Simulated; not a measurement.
Base system: ZrSnO3 in the cubic perovskite structure, with Sn on the A site and Zr at the centres of the oxygen octahedra (space group Pm-3m, No. 221; a = 4.129 Å; a hypothetical phase, not in the database extracts checked).

Levels (PAW): PBEsol (420 eV, no spin-orbit coupling); PBEsol+SOC (420 eV, noncollinear with spin-orbit coupling).

The geometry is relaxed with PBEsol.

| Property | Result |
|---|---|
| PBEsol lowest conduction level above the VBM at special points | X 1.69 eV; Γ 3.27 eV; M 3.48 eV; R 4.92 eV |
| PBEsol electron mass | 0.15 mₑ along k, 0.34 mₑ across (at X) |
| PBEsol gap character | direct at X |

Question: How does going to PBEsol+SOC change the lowest conduction level above the VBM at special points, electron mass and gap character?

Answer: The lowest conduction level above the VBM at special points becomes X 1.66 eV; Γ 3.25 eV; M 3.26 eV; R 4.52 eV (PBEsol: X 1.69 eV; Γ 3.27 eV; M 3.48 eV; R 4.92 eV); the electron mass stays 0.15 mₑ along k, 0.34 mₑ across (at X); the gap character stays direct at X.

Single points use the geometry relaxed with PBEsol. The spin-orbit shifts are approximate. Masses are band curvatures over ±0.01 Å⁻¹ around the edge. Along k means along the line from Γ to the band edge. Stability against distortions was not tested. Many cubic perovskites are stable only at high temperature; tilts and polar distortions were not tested.
